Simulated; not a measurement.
Structure of liquid or glassy (it is in mid-quench) In16Zn8O32 (periodic cell): The frame is taken from the quench, at a set temperature of 1667 K (mean kinetic temperature of the ramp that ends there 1844 K), run with the CHGNet potential and a short-range wall. O atoms were pushed apart under 1.9 Å during the dynamics, to hinder bonds among them. The volume is set by the preparation, not predicted. It is a model cell: composition and starting density were chosen by hand, and all elements were melted together. Levels lie close to the Fermi energy in this frame, and no moments were tried. The stretch lasted under a few ps.

```
In2ZnO4
1.0
    9.17693     0.00000     0.00000
    0.00000     9.17693     0.00000
    0.00000     0.00000     9.17693
In Zn O
16 8 32
Direct
  0.98215   0.49635   0.99423
  0.91084   0.53559   0.55900
  0.34028   0.56342   0.03920
  0.94676   0.84404   0.41908
  0.35374   0.94092   0.13906
  0.64967   0.43345   0.91225
  0.83029   0.16443   0.68369
  0.66657   0.05023   0.32530
  0.80909   0.35405   0.25634
  0.79044   0.76433   0.80436
  0.30122   0.98735   0.49320
  0.58175   0.68134   0.39276
  0.50388   0.08931   0.85317
  0.51446   0.33951   0.55873
  0.15261   0.94180   0.80478
  0.06031   0.18672   0.42224
  0.81008   0.07942   0.99343
  0.40552   0.30547   0.24327
  0.15706   0.58109   0.35023
  0.21049   0.34957   0.74645
  0.34072   0.62578   0.65932
  0.08059   0.19551   0.02896
  0.64254   0.71405   0.10094
  0.02092   0.79124   0.10102
  0.35609   0.15857   0.63650
  0.87619   0.69972   0.99298
  0.26726   0.11521   0.33174
  0.60169   0.24793   0.31475
  0.55482   0.04600   0.06814
  0.31450   0.46948   0.28745
  0.50583   0.56421   0.55628
  0.85644   0.54209   0.78746
  0.50683   0.90523   0.38076
  0.62224   0.22885   0.73376
  0.96430   0.16207   0.23128
  0.72159   0.96925   0.83186
  0.26392   0.05203   0.96508
  0.78944   0.74514   0.57566
  0.16551   0.39124   0.96525
  0.82428   0.04999   0.48146
  0.95378   0.50303   0.33903
  0.10106   0.65003   0.54450
  0.65188   0.51574   0.23491
  0.12251   0.86001   0.25786
  0.08611   0.99109   0.57247
  0.04104   0.32030   0.63467
  0.46848   0.35108   0.04131
  0.80961   0.34090   0.02745
  0.99938   0.10719   0.83740
  0.31581   0.83050   0.67992
  0.79481   0.91582   0.16222
  0.60748   0.68769   0.90370
  0.43750   0.74262   0.15972
  0.39830   0.45673   0.72487
  0.74589   0.39948   0.53749
  0.16278   0.68827   0.99021
```

Computed with PBE, scalar-relativistic without spin-orbit coupling (plane waves to 420 eV, PAW). Sampling: the zone centre alone; Fermi-Dirac width 0.1 eV; no spin polarisation. One k-point is coarse where levels lie close to the Fermi energy, as here: forces can move by some tenths of an eV/Å on a denser mesh.

Question: What static pressure (without the ions' kinetic part) does the frame have on this sampling and cutoff?

Answer: 5.09 GPa

Question: Which atoms bear the largest forces, and how large is the r.m.s. force component?

Answer: O54 (5.39 eV/Å along [-0.33, -0.61, 0.72]), In11 (4.83 eV/Å along [0.48, -0.65, 0.59]), O27 (4.15 eV/Å along [0.07, 0.61, -0.79]), Zn21 (4.05 eV/Å along [-0.41, 0.91, -0.09]), In8 (3.64 eV/Å along [0.21, -0.88, -0.44]), O52 (3.15 eV/Å along [-0.64, -0.76, -0.15]), O26 (3.12 eV/Å along [0.25, -0.01, 0.97]), In6 (2.89 eV/Å along [-0.65, 0.54, -0.54]). The r.m.s. component is 1.32 eV/Å.
